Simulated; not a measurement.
Consider a 72-atom cell of (B,Al)N started in the wurtzite structure, site fractions B 0.528, Al 0.472, short-range order +0.02 in the first shell of the mixed sites (0 is random, a negative value favours unlike neighbours), space group P1 at the end. Its start:

```
CELL_PARAMETERS angstrom
      8.60649    -0.01369    -0.07560
     -4.31518     7.54137     0.04411
     -0.08187     0.00853     9.18624
ATOMIC_POSITIONS crystal
  Al 0.11705 0.22796 0.97199
  B  0.10313 0.21703 0.44395
  Al 0.09320 0.54278 0.99236
  B  0.09988 0.49255 0.50222
  Al 0.11632 0.88309 0.00002
  B  0.12645 0.91788 0.50988
  B  0.46386 0.22448 0.99176
  Al 0.44328 0.21862 0.50760
  B  0.41579 0.56335 0.00327
  Al 0.42570 0.54451 0.50664
  Al 0.43667 0.89659 0.00045
  B  0.45145 0.92081 0.49990
  B  0.75876 0.20765 0.99751
  Al 0.78928 0.23213 0.49762
  B  0.76588 0.52895 0.00211
  Al 0.78990 0.55528 0.50900
  Al 0.77195 0.88606 0.00755
  Al 0.78697 0.90518 0.50092
  Al 0.22941 0.12304 0.23924
  B  0.23451 0.12200 0.76021
  B  0.18918 0.42801 0.23456
  B  0.23164 0.43264 0.74926
  B  0.26010 0.85410 0.28418
  Al 0.22557 0.77262 0.71345
  B  0.56426 0.10840 0.23781
  B  0.55679 0.12551 0.75314
  Al 0.55864 0.43918 0.22499
  B  0.54143 0.42643 0.77404
  Al 0.53446 0.77133 0.25715
  Al 0.55235 0.77744 0.74805
  B  0.87830 0.11396 0.23382
  B  0.90949 0.11152 0.76947
  B  0.93381 0.48927 0.25728
  B  0.80789 0.39906 0.77453
  Al 0.89958 0.77273 0.25919
  Al 0.89517 0.77588 0.75532
  N  0.09051 0.22388 0.18016
  N  0.11320 0.21835 0.73543
  N  0.09510 0.52520 0.19024
  N  0.15144 0.53671 0.65232
  N  0.13003 0.88435 0.20067
  N  0.12980 0.92449 0.68255
  N  0.46118 0.20764 0.16862
  N  0.44281 0.22730 0.70979
  N  0.40677 0.53685 0.17415
  N  0.44208 0.52471 0.70709
  N  0.42607 0.89844 0.20292
  N  0.46771 0.93117 0.67664
  N  0.74960 0.17325 0.16723
  N  0.75844 0.23527 0.69705
  N  0.80313 0.53973 0.18457
  N  0.76065 0.52990 0.70901
  N  0.78139 0.89496 0.20889
  N  0.79838 0.92269 0.70423
  N  0.20352 0.12093 0.44401
  N  0.25310 0.11751 0.93618
  N  0.19833 0.41565 0.41749
  N  0.24163 0.46268 0.92274
  N  0.25300 0.84883 0.44562
  N  0.21452 0.76638 0.91711
  N  0.56363 0.11262 0.41891
  N  0.56227 0.12481 0.92698
  N  0.55965 0.44956 0.42991
  N  0.56254 0.42935 0.94847
  N  0.53592 0.78814 0.46005
  N  0.53566 0.75373 0.95260
  N  0.90887 0.12716 0.41597
  N  0.86853 0.11675 0.92940
  N  0.92974 0.46808 0.42683
  N  0.85259 0.41701 0.93604
  N  0.91834 0.79353 0.46115
  N  0.87178 0.74437 0.95654
```

These are PBE (plane waves to 420 eV, PAW) values and carry that method's errors. Scalar-relativistic, without spin–orbit coupling; PBE gaps are too small against experiment. Its k-point mesh 2×2×2, Fermi–Dirac width 0.01 eV.

Problem. Predict the alloy's volume, bond lengths and gap.

Solution. 
* **volume per atom**: 8.24 Å³
* **B–N bonds**: 1.610 Å on average, from 1.461 to 1.808 (72)
* **Al–N bonds**: 1.872 Å on average, from 1.787 to 1.977 (68)
* **check of the structure type**: not passed: over a tenth of the atoms count other neighbours than the ideal type within 1.2 times their shortest bond (scaled by covalent radii), so no mixing enthalpy is given
* **PBE gap over the mesh and listed points off it**: 3.20 eV
